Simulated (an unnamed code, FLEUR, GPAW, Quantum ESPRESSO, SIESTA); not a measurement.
**One structure in several programs: ZnS (P6_3mc, 8 atoms in the cell)**

Self-consistent single point.

```yaml
crystal:
  lattice:
    - [3.80819, 0.00000, 0.00000]
    - [-1.90409, 3.29799, 0.00000]
    - [0.00000, 0.00000, 12.45011]
  atoms:
    - { symbol: Zn, position: [0.66667, 0.33333, 0.74993] }
    - { symbol: Zn, position: [0.33333, 0.66667, 0.24993] }
    - { symbol: Zn, position: [0.00000, 0.00000, 0.50000] }
    - { symbol: Zn, position: [0.00000, 0.00000, 0.00000] }
    - { symbol: S, position: [0.66667, 0.33333, 0.93773] }
    - { symbol: S, position: [0.33333, 0.66667, 0.43773] }
    - { symbol: S, position: [0.00000, 0.00000, 0.68734] }
    - { symbol: S, position: [0.00000, 0.00000, 0.18734] }
```

Shared settings, as the unnamed code writes them: kpoints.mp_grid.grid = 1 1 1; scf.occupations.method = fixed. Potentials and cutoffs stand in the table.

```csv
code,model,pressure (GPa),largest force (eV/Å),cutoff
unnamed code,"PBE, PAW files",29.60,2.079,default
FLEUR,"PBE, all-electron FLAPW (FLEUR), scalar-relativistic valence",–,2.084,Kmax 4 1/bohr
GPAW,"PBE, GPAW PAW datasets PBE (gpaw-data 1.0.1)",29.76,2.080,850 eV
Quantum ESPRESSO,"PBE, PSlibrary PAW (PBE) pseudopotentials",28.89,2.085,50 Ry
SIESTA,"GGA PBE, numerical atomic orbitals DZP, PseudoDojo PBE standard norm-conserving potentials (rewritten from UPF to PSML)",32.02,1.882,grid 350 Ry
```

Size of the force on each atom (eV/Å): Sizes of forces hide their directions.

| code | Zn1 | Zn2 | Zn3 | Zn4 | S5 | S6 | S7 | S8 |
|---|---|---|---|---|---|---|---|---|
| unnamed code | 2.034 | 2.034 | 2.028 | 2.028 | 2.079 | 2.079 | 1.983 | 1.983 |
| FLEUR | 2.038 | 2.038 | 2.031 | 2.031 | 2.084 | 2.084 | 1.988 | 1.988 |
| GPAW | 2.031 | 2.031 | 2.025 | 2.025 | 2.080 | 2.080 | 1.987 | 1.987 |
| Quantum ESPRESSO | 2.040 | 2.040 | 2.035 | 2.035 | 2.085 | 2.085 | 1.990 | 1.990 |
| SIESTA | 1.861 | 1.861 | 1.865 | 1.865 | 1.846 | 1.846 | 1.882 | 1.882 |

A dash marks a value that a program does not give, or that is left out as unsure.

The spread over the programs that give each value: pressure within 3.13 GPa; largest force within 0.203 eV/Å.

SIESTA uses small atom-centred bases, whose incompleteness enters pressures, forces and empty levels differently from a plane-wave cutoff. FLEUR treats all electrons, but the usual bases taken here (sphere radii, linearisation, local orbitals, empty states) were not tested for convergence, so the values are no reference for the others. The unnamed code's pressure is given at a fixed set of plane waves, as the other plane-wave codes print theirs; with its correction for the finite basis it is 29.70 GPa. In the pressure, SIESTA (by 2.42) lies more than 1 GPa from the median of the plane-wave programs. In the force vectors, SIESTA (by 0.235) lies more than 0.08 eV/Å from the median of the plane-wave programs.

On the base mesh (7 7 2) the same programs gave: the unnamed code pressure 2.28 GPa, gap on the mesh 2.185 eV; Quantum ESPRESSO pressure 1.47 GPa, gap on the mesh 2.174 eV; GPAW pressure 2.42 GPa; SIESTA pressure 3.59 GPa.

On that mesh the largest force is only 0.013 eV/Å in the unnamed code and GPAW and 0.015 eV/Å in FLEUR. Nearly all of the pressure and forces in the tables thus comes from sampling a single k-point, not from the crystal: the tables compare the programs at equal settings and give no physical values for ZnS.

The starting cell comes from a database of computed structures (which also holds hypothetical and non-ambient phases and stackings), without a prior relaxation at this level. Its lattice was rescaled by a random factor within 2.5 % of one.

Left out of this page: CP2K (on another mesh).

Keys are those of the unnamed code.
